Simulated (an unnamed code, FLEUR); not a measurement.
A FLEUR input for a self-consistent single point of BeSe (F-43m, 2 atoms in the cell) (DFT, PBE, all-electron FLAPW (FLEUR), scalar-relativistic valence):

Input of the input generator:

```
BeSe FLAPW
&input film=f /
0.0000000000 4.9108293903 4.9108293903
4.9108293903 0.0000000000 4.9108293903
4.9108293903 4.9108293903 0.0000000000
1.0
1.0 1.0 1.0

2
4 0.0000000000 0.0000000000 0.0000000000
34 0.2500000000 0.2500000000 0.2500000000

&comp jspins=1 /
&kpt div1=11 div2=11 div3=11 /
&end /
```

```xml
<?xml version="1.0" encoding="UTF-8" standalone="no"?>
<fleurInput fleurInputVersion="0.39">
   <comment>
      BeSe FLAPW                                                                                          
   </comment>
   <calculationSetup>
      <cutoffs Kmax="4.2" Gmax="12.6" GmaxXC="12.6" numbands="0"/>
      <scfLoop itmax="100" minDistance="0.00001" maxIterBroyd="40" imix="Anderson" alpha="0.05" precondParam="0.0" spinf="2.0"/>
      <coreElectrons ctail="T" frcor="F" kcrel="0" coretail_lmax="0"/>
      <xcFunctional name="pbe" relativisticCorrections="F"/>
      <magnetism jspins="1"/>
      <soc l_soc="F" theta="0.0" phi="0.0" spav="F"/>
      <expertModes spex="0" secvar="F"/>
      <geometryOptimization l_f="T" forcealpha="1.0" forcemix="BFGS" epsdisp="0.00001" epsforce="0.00001"/>
      <ldaU l_linMix="F" mixParam="0.05" spinf="1.0"/>
   </calculationSetup>
   <cell>
      <bzIntegration valenceElectrons="18.0" mode="hist" fermiSmearingEnergy="0.0001">
         <kPointListSelection listName="default-1"/>
         <!-- k-points included here -->
         <xi:include xmlns:xi="http://www.w3.org/2001/XInclude" href="kpts.xml"> </xi:include>
      </bzIntegration>
      <!-- symmetry operations included here -->
      <xi:include xmlns:xi="http://www.w3.org/2001/XInclude" href="sym.xml"> </xi:include>
      <bulkLattice scale="1.0">
         <bravaisMatrix>
            <row-1>    0.0000000000000000     4.9108293903000000     4.9108293903000000</row-1>
            <row-2>    4.9108293903000000     0.0000000000000000     4.9108293903000000</row-2>
            <row-3>    4.9108293903000000     4.9108293903000000     0.0000000000000000</row-3>
         </bravaisMatrix>
      </bulkLattice>
   </cell>
   <atomSpecies>
      <species name="Beryllium (Be)" element="Be" atomicNumber="4">
         <mtSphere radius="1.44" gridPoints="497" logIncrement="0.02"/>
         <atomicCutoffs lmax="6" lnonsphr="4"/>
         <electronConfig flipSpins="F">
            <coreConfig>(1s1/2)</coreConfig>
            <valenceConfig>(2s1/2)</valenceConfig>
         </electronConfig>
         <energyParameters s="2" p="2" d="3" f="4"/>
      </species>
      <species name="Selenium (Se)" element="Se" atomicNumber="34">
         <mtSphere radius="2.54" gridPoints="877" logIncrement="0.014"/>
         <atomicCutoffs lmax="10" lnonsphr="8"/>
         <electronConfig flipSpins="F">
            <coreConfig>(1s1/2) (2s1/2) (2p1/2) (2p3/2) (3s1/2) (3p1/2) (3p3/2)</coreConfig>
            <valenceConfig>(4s1/2) (3d3/2) (3d5/2) (4p1/2) (4p3/2)</valenceConfig>
            <stateOccupation state="(4p1/2)" spinUp="0.6666666666667" spinDown="0.6666666666667"/>
            <stateOccupation state="(4p3/2)" spinUp="1.3333333333333" spinDown="1.3333333333333"/>
         </electronConfig>
         <energyParameters s="4" p="4" d="3" f="4"/>
         <lo type="HELO" l="2" n="4" eDeriv="0"/>
      </species>
   </atomSpecies>
   <atomGroups>
      <atomGroup species="Beryllium (Be)">
         <relPos label="                   1">.0000000000 .0000000000 .0000000000</relPos>
         <force calculate="T" relaxXYZ="TTT"/>
      </atomGroup>
      <atomGroup species="Selenium (Se)">
         <relPos label="                   2">1.000/4.000 1.000/4.000 1.000/4.000</relPos>
         <force calculate="T" relaxXYZ="TTT"/>
      </atomGroup>
   </atomGroups>
   <output dos="F" band="F" slice="F">
      <checks vchk="F" cdinf="F"/>
      <bandDOS minEnergy="-.5*Htr" maxEnergy="0.5*Htr" sigma="0.015" storeEVData="T"/>
      <vacuumDOS vacdos="F" integ="F" star="F" nstars="0" locx1="0.0" locy1="0.0" locx2="0.0" locy2="0.0" nstm="0" tworkf="0.0"/>
      <unfoldingBand unfoldBand="F" supercellX="1" supercellY="1" supercellZ="1"/>
      <plotting iplot="0" polar="F">
         <plot TwoD="T" vec1="  1.0  0.0  0.0" vec2="  0.0  1.0  0.0" vec3="  0.0  0.0  1.0" zero="  0.0  0.0  0.0" file="plot"/>
      </plotting>
      <chargeDensitySlicing numkpt="0" minEigenval="0.0" maxEigenval="0.0" nnne="0" pallst="F"/>
      <specialOutput eonly="F"/>
      <magneticCircularDichroism mcd="F" energyLo="-10.0" energyUp="0.0"/>
   </output>
  <!-- We include the file relax.xml here to enable relaxations (see documentation) -->
  <xi:include xmlns:xi="http://www.w3.org/2001/XInclude" href="relax.xml"> <xi:fallback/> </xi:include>
</fleurInput>
```

Question: Write the same calculation as an input for the unnamed code.

Answer: This is the input that was run; spellings and numerical settings could be chosen otherwise.

Unnamed-code input:
```yaml
# BeSe
crystal:
  lattice:
    - [0.000000, 2.598699, 2.598699]
    - [2.598699, 0.000000, 2.598699]
    - [2.598699, 2.598699, 0.000000]
  atoms:
    - { symbol: Be, position: [0.000000, 0.000000, 0.000000] }
    - { symbol: Se, position: [0.250000, 0.250000, 0.250000] }
kpoints:
  mp_grid: { grid: [11, 11, 11] }
hamiltonian:
  xc: pbe
  pseudopotentials: { paw: { folder: ./paw }, kind: paw }
scf:
  occupations: { method: fixed }
output:
  forces: true
  eigenvalues: true
  stress: true
```

Basis settings and potentials, where a program has them, do not carry over. This input uses DFT, PBE, plane waves, PAW files. Both were run: gap on the mesh 2.899 eV in FLEUR and 2.749 in the unnamed code.

On FLEUR: the starting cell comes from a database of computed structures (which also holds hypothetical and non-ambient phases and stackings), without a prior relaxation at this level. Its lattice was rescaled by a random factor within 2.5 % of one. Values depend on the basis (sphere radii, cutoffs, local orbitals), which need not be converged.

On the unnamed code: the starting cell comes from a database of computed structures (which also holds hypothetical and non-ambient phases and stackings), without a prior relaxation at this level. Its lattice was rescaled by a random factor within 2.5 % of one.
